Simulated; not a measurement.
The parent structure is AlN in the zinc blende structure (space group F-43m, No. 216).

```yaml
crystal:
  lattice:
    - [0.00000, 2.20161, 2.20161]
    - [2.20161, 0.00000, 2.20161]
    - [2.20161, 2.20161, 0.00000]
  atoms:
    - { symbol: N, position: [0.75000, 0.75000, 0.75000] }
    - { symbol: Al, position: [0.00000, 0.00000, 0.00000] }
```

Cartesian axes are those of the cell as printed.

All numbers come from PBE (plane waves to 420 eV, PAW, scalar-relativistic without spin-orbit coupling).

Now apply this change: a pure shear with ε_yz = ε_zy = 0.0377; the atoms relax in the strained cell.

Question: Predict the stress tensor and what it implies for the stiffness.

Answer: Stress of the strained cell less that of the base (GPa, compression positive):
```
  -0.30    0.00    0.00
   0.00    0.75  -13.50
   0.00  -13.50    0.75
```

Then −Δσ/γ with γ = 2ε = 0.0754 gives secant stiffness values (nonlinear terms included at this strain): C44 ≈ 179 GPa.

As a check, the harmonic strain energy −½ V₀ Δσ:ε is 34 meV/atom; the computed energy rise is 34 meV/atom.

No phonon test of stability was made. This is not the structure that AlN has at room temperature and ambient pressure.

The program is a first-principles code.
